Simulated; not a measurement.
Start of a relaxation of rock salt SnTe, (001) cell, strained to SnTe -3.0% (held in plane at the lattice of SnTe strained by -3 %):

```yaml
crystal:
  lattice:
    - [4.39658, 0.00000, 0.00000]
    - [0.00000, 4.39658, 0.00000]
    - [0.00000, 0.00000, 6.54461]
  atoms:
    - { symbol: Sn, position: [0.00000, 0.00000, 0.00000] }
    - { symbol: Te, position: [0.50000, 0.50000, 0.00000] }
    - { symbol: Sn, position: [0.50000, 0.50000, 0.50000] }
    - { symbol: Te, position: [0.00000, 0.00000, 0.50000] }
```

The numbers are results of PBE (plane waves to 420 eV, PAW), not measurements. No spin–orbit coupling. Its k-point mesh 7×7×5, Fermi–Dirac width 0.01 eV.

Held fixed: cell quantities a, b, angles; free forces relaxed under 0.01 eV/Å.

Task: What does it relax into, and how much energy is released?

Result: The energy falls by 0.016 eV, and the end has space group I4/mmm, which the start had and the run cannot lower.

```yaml
crystal:
  lattice:
    - [4.39658, 0.00000, 0.00000]
    - [0.00000, 4.39658, 0.00000]
    - [0.00000, 0.00000, 6.41737]
  atoms:
    - { symbol: Sn, position: [0.00000, 0.00000, 0.00000] }
    - { symbol: Te, position: [0.50000, 0.50000, 0.00000] }
    - { symbol: Sn, position: [0.50000, 0.50000, 0.50000] }
    - { symbol: Te, position: [0.00000, 0.00000, 0.50000] }
```
